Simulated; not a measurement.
# ZrC: tensor shear ε_xy = +1.43 %

The reference is ZrC in the rock salt structure (space group Fm-3m, No. 225; a = 4.7088 Å; relaxed with 0.1 eV smearing). Axes: x, y, z lie along the cube axes.

The change: tensor shear ε_xy = +1.43 % (engineering shear γ = 0.0286), atoms relaxed at fixed cell.

Computed with Kohn–Sham DFT with the PBE functional, run with PAW and 420 eV plane waves, spin-orbit coupling left out. k-mesh 21×21×21 (Γ-centred); smearing 0.1 eV (Fermi–Dirac).

The volume per atom remains 13.05 Å³ and the space group becomes Immm (No. 71) (base: Fm-3m (No. 225)). The shortest interatomic distance remains 2.354 Å and the energy rises by 5.1 meV/atom. The pressure (mean of the normal stresses, compression positive) stays 0.0 GPa and the band gap stays zero. The stress (xx, yy, zz, yz, xz, xy; compression positive) amounts to (0.1, 0.1, 0.0, 0.0, 0.0, -4.4) GPa.

The cells carry an imposed strain or load. Stability against distortions was not tested. All final runs are without spin polarisation.
